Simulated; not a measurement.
Take ZnS in the zinc blende structure (space group F-43m, No. 216) as the base.

```
ZnS
1.0
    0.00000     2.72172     2.72172
    2.72172     0.00000     2.72172
    2.72172     2.72172     0.00000
Zn S
1 1
Direct
  0.00000   0.00000   0.00000
  0.25000   0.25000   0.25000
```

Cartesian axes are those of the cell as printed.

Computed with Kohn–Sham DFT with the PBE functional, run with PAW and 420 eV plane waves, no spin-orbit coupling.

Strains are applied to the cell and any free atomic positions relax; under biaxial strain the out-of-plane vector relaxes too.

One change was made to it. Results:

```
quantity                          base    after
-----------------------------  -------  -------
shortest interatomic distance  2.357 Å  2.325 Å
band gap                       2.02 eV  2.05 eV
```

Q: Which of these changes matches the shifts?
A) biaxial strain +0.83 %, plane normal [111], relaxed out of plane
B) biaxial strain −0.83 %, plane normal [111], relaxed out of plane
C) biaxial strain −2.50 %, plane normal [111], relaxed out of plane
D) biaxial strain −1.67 %, plane normal [111], relaxed out of plane
E) biaxial strain +1.67 %, plane normal [111], relaxed out of plane

A: C, biaxial strain −2.50 %, plane normal [111], relaxed out of plane. For comparison, the shortest interatomic distance in the other runs: biaxial strain +0.83 %, plane normal [111], relaxed out of plane gives 2.359 Å; biaxial strain −0.83 %, plane normal [111], relaxed out of plane gives 2.346 Å; biaxial strain +1.67 %, plane normal [111], relaxed out of plane gives 2.360 Å; biaxial strain −1.67 %, plane normal [111], relaxed out of plane gives 2.335 Å.

Gaps are read on the SCF mesh and a high-symmetry path. Stability against distortions was not tested.
